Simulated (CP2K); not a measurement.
# CP2K run on BaHfS3 (P1, 5 atoms in the cell): self-consistent single point

Level of theory: PBEsol, GPW, DZVP-MOLOPT-SR-GTH basis, GTH-PBE potentials (GTH_POTENTIALS) (CP2K).

Input as run:

```
&GLOBAL
  PROJECT bahfs3
  RUN_TYPE ENERGY_FORCE
  PRINT_LEVEL MEDIUM
&END GLOBAL
&FORCE_EVAL
  METHOD Quickstep
  STRESS_TENSOR ANALYTICAL
  &DFT
    BASIS_SET_FILE_NAME BASIS_MOLOPT
    POTENTIAL_FILE_NAME GTH_POTENTIALS
    &QS
      METHOD GPW
      EPS_DEFAULT 1E-10
    &END QS
    &MGRID
      CUTOFF 500
      REL_CUTOFF 60
      NGRIDS 5
    &END MGRID
    &SCF
      SCF_GUESS ATOMIC
      EPS_SCF 1E-6
      MAX_SCF 100
      ADDED_MOS 8
      &DIAGONALIZATION
        ALGORITHM STANDARD
      &END DIAGONALIZATION
      &MIXING
        METHOD BROYDEN_MIXING
        ALPHA 0.3
        NBUFFER 12
      &END MIXING
      &SMEAR ON
        METHOD FERMI_DIRAC
        ELECTRONIC_TEMPERATURE [K] 580.23
      &END SMEAR
    &END SCF
    &KPOINTS
      SCHEME MONKHORST-PACK 4 4 4
      GAMMA_CENTERED T
    &END KPOINTS
    &XC
      &XC_FUNCTIONAL
        &PBE
          PARAMETRIZATION PBESOL
        &END PBE
      &END XC_FUNCTIONAL
    &END XC
    &PRINT
      &MO
        EIGENVALUES T
        OCCUPATION_NUMBERS T
        NDIGITS 8
        FILENAME mo
        &EACH
          QS_SCF 0
        &END EACH
        ADD_LAST NUMERIC
      &END MO
      &MULLIKEN ON
      &END MULLIKEN
    &END PRINT
  &END DFT
  &SUBSYS
    &CELL
      A 5.00960000 0.00000000 0.00000000
      B 0.00059500 5.01165000 0.00000000
      C 0.00382300 0.00035800 5.01240900
      PERIODIC XYZ
    &END CELL
    &COORD
      SCALED
      Ba       0.99137000     0.00262000     0.00595000
      Hf       0.48750000     0.50199000     0.50491000
      S        0.48563000     0.99984000     0.50266000
      S        0.98729000     0.49540000     0.49486000
      S        0.48821000     0.50015000     0.00162000
    &END COORD
    &KIND Ba
      BASIS_SET DZVP-MOLOPT-SR-GTH-q10
      POTENTIAL GTH-PBE-q10
    &END KIND
    &KIND Hf
      BASIS_SET DZVP-MOLOPT-SR-GTH-q12
      POTENTIAL GTH-PBE-q12
    &END KIND
    &KIND S
      BASIS_SET DZVP-MOLOPT-SR-GTH-q6
      POTENTIAL GTH-PBE-q6
    &END KIND
  &END SUBSYS
  &PRINT
    &FORCES ON
    &END FORCES
    &STRESS_TENSOR ON
    &END STRESS_TENSOR
  &END PRINT
&END FORCE_EVAL
```

The program printed (abridged):

```
 GLOBAL| Method name                                                        CP2K
 GLOBAL| Project name                                                     bahfs3
 GLOBAL| Run type                                                   ENERGY_FORCE

 CELL| Volume [angstrom^3]:                                           125.843354
 CELL| Vector a [angstrom]:       5.010     0.000     0.000   |a| =     5.009600
 CELL| Vector b [angstrom]:       0.001     5.012     0.000   |b| =     5.011650
 CELL| Vector c [angstrom]:       0.004     0.000     5.012   |c| =     5.012410
 CELL| Angle (b,c), alpha [degree]:                                    89.995903
 CELL| Angle (a,c), beta  [degree]:                                    89.956300
 CELL| Angle (a,b), gamma [degree]:                                    89.993198
 CELL| Numerically orthorhombic:                                              NO
 CELL| Periodicity                                                           XYZ

 DFT| Spin restricted Kohn-Sham (RKS) calculation                            RKS
 DFT| Multiplicity                                                             1
 DFT| Number of spin states                                                    1
 DFT| Charge                                                                   0
 DFT| XC density smoothing                                                  NONE
 DFT| XC derivatives                                                          PW

 QS| Method:                                                                 GPW
 QS| Density plane wave grid type                        NON-SPHERICAL FULLSPACE
 QS| Number of grid levels:                                                    5
 QS| Density cutoff [a.u.]:                                                250.0
 QS| Multi grid cutoff [a.u.]: 1) grid level                               250.0
   [... lines left out ...]
 BRILLOUIN| Wavefunction type                                            COMPLEX
 BRILLOUIN| List of Kpoints [2 Pi/Bohr]                                       36
 BRILLOUIN| Number           Weight            X              Y              Z
 BRILLOUIN|     1           0.03125       -0.25000       -0.25000       -0.25000
 BRILLOUIN|     2           0.03125       -0.25000       -0.25000        0.00000
 BRILLOUIN|     3           0.03125       -0.25000       -0.25000        0.25000
   [... 33 lines left out ...]
 *******************************************************************************

 Extrapolation method: initial_guess

 Re-scaling the density matrix to get the right number of electrons
                  # Electrons              Trace(P)               Scaling factor
                           40                40.000                        1.000

 Number of electrons:                                                         40
 Number of occupied orbitals:                                                 20
 Number of molecular orbitals:                                                28

 Number of orbital functions:                                                 79
 Number of independent orbital functions:                                     79
 SCF WAVEFUNCTION OPTIMIZATION

  Step     Update method      Time    Convergence         Total energy    Change
     1 NoMix/Diag. 0.30E+00      -     1.82670250      -105.7534919399 -1.06E+02
     2 Broy./Diag. 0.30E+00      -     0.11476749      -105.5923179757  1.61E-01
     3 Broy./Diag. 0.30E+00      -     0.09855055      -105.6735310738 -8.12E-02
     4 Broy./Diag. 0.30E+00      -     0.02839548      -105.6106272224  6.29E-02
     5 Broy./Diag. 0.30E+00      -     0.02010109      -105.4651783542  1.45E-01
     6 Broy./Diag. 0.30E+00      -     0.00299951      -105.4585306957  6.65E-03
     7 Broy./Diag. 0.30E+00      -     0.00318052      -105.4739443013 -1.54E-02
     8 Broy./Diag. 0.30E+00      -     0.00007172      -105.4800695921 -6.13E-03
     9 Broy./Diag. 0.30E+00      -     0.00017982      -105.4798483057  2.21E-04
    10 Broy./Diag. 0.30E+00      -     0.00008028      -105.4794056099  4.43E-04
    11 Broy./Diag. 0.30E+00      -     0.00000346      -105.4792793739  1.26E-04
    12 Broy./Diag. 0.30E+00      -     0.00001175      -105.4793073947 -2.80E-05
    13 Broy./Diag. 0.30E+00      -     0.00000041      -105.4793231692 -1.58E-05
  *** SCF run converged in    13 steps ***

  Electronic density on regular grids:        -39.9999999995        0.0000000005
  Core density on regular grids:               39.9999999952       -0.0000000048
  Total charge density on r-space grids:       -0.0000000043
  Total charge density g-space grids:          -0.0000000043

  Overlap energy of the core charge distribution:               0.00000000124535
  Self energy of the core charge distribution:               -197.31709773813066
  Core Hamiltonian energy:                                     41.75750373345704
  Hartree energy:                                              66.51718112042097
  Exchange-correlation energy:                                -16.43690677900806
  Electronic entropic energy:                                  -0.00000350710313
  Fermi energy:                                                 0.23539592578758

  Total energy:                                              -105.47932316920226
  Total energy (extrapolated to T->0):                       -105.47932141565070

                     Mulliken Population Analysis

 #  Atom  Element  Kind  Atomic population                           Net charge
       1     Ba       1          8.791745                              1.208255
       2     Hf       2         12.224361                             -0.224361
       3     S        3          6.328055                             -0.328055
       4     S        3          6.327833                             -0.327833
       5     S        3          6.328006                             -0.328006
 # Total charge                             40.000000                  0.000000

 ENERGY| Total FORCE_EVAL ( QS ) energy [hartree]           -105.479323922510588

 FORCES| Atomic forces [hartree/bohr]
 FORCES|   Atom     x               y               z               |f|
 FORCES|      1 -2.48783466E-04 -7.21820993E-05 -1.09673631E-04   2.81303704E-04
 FORCES|      2  3.04907052E-04  7.16687242E-04  9.45134979E-04   1.22469957E-03
 FORCES|      3  2.77349248E-05 -4.74308337E-04 -2.70586155E-04   5.46767310E-04
 FORCES|      4  1.96476660E-05  4.06912986E-05  2.91286418E-05   5.37614205E-05
 FORCES|      5 -6.01793826E-05 -1.44534003E-04 -5.48257971E-04   5.70174043E-04
 FORCES| Sum     4.33267939E-05  6.63541013E-05  4.57458639E-05
 FORCES| Total atomic force                                       9.15027972E-05

 STRESS| Analytical stress tensor [bar]
 STRESS|                        x                   y                   z
 STRESS|      x       -3.07825039423E+04  -4.78870509259E+01  -2.32047730528E+02
 STRESS|      y       -4.78870509259E+01  -3.07461013474E+04   1.08674589852E+02
 STRESS|      z       -2.32047730528E+02   1.08674589852E+02  -3.08153800221E+04
 STRESS| 1/3 Trace                                            -3.07813284373E+04
```

The run converged in 13 iterations.

The starting cell comes from a database of computed structures (which also holds hypothetical and non-ambient phases and stackings), without a prior relaxation at this level. Values carry the incompleteness of an atom-centred basis. The potentials were made for another functional than the one used. With a pressure of about -3 GPa the cell is away from its equilibrium volume at this level.

Cost on one core of a shared machine: roughly 40 s.
